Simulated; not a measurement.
Structures of equal composition on the (100) surface of rock-salt TiC: W on all Ti sites of the second plane; W on all Ti sites of the top plane. The slabs share one bottom face, and each structure is named by its start. These are constructed structures in small cells; real faces may alloy, dewet or reconstruct in larger ones, and not all known structures of the face are among them. Slabs of about 10 Å with all that they carry, Fermi-Dirac smearing of 0.1 eV. Bottom of the slabs: a bare face, its two planes held. Relaxed from the named starts with such symmetry as they have, on meshes of like density; energies extrapolated to zero smearing; no spin-orbit coupling, no U. Spin-polarised runs, if any, are marked in brackets, and their order is one that fits the cell; the others ran without spin.

Host crystal: rock-salt TiC, a metal or without a clear band gap (PBE).

Level of theory: r2SCAN, at the PBE geometry (plane waves to 500 eV, PAW).

Q: Rank these by energy per 1x1 cell (lowest first), as r2SCAN, at the PBE geometry gives it.

A: W on all Ti sites of the top plane (0.000 eV), W on all Ti sites of the second plane (0.251 eV)
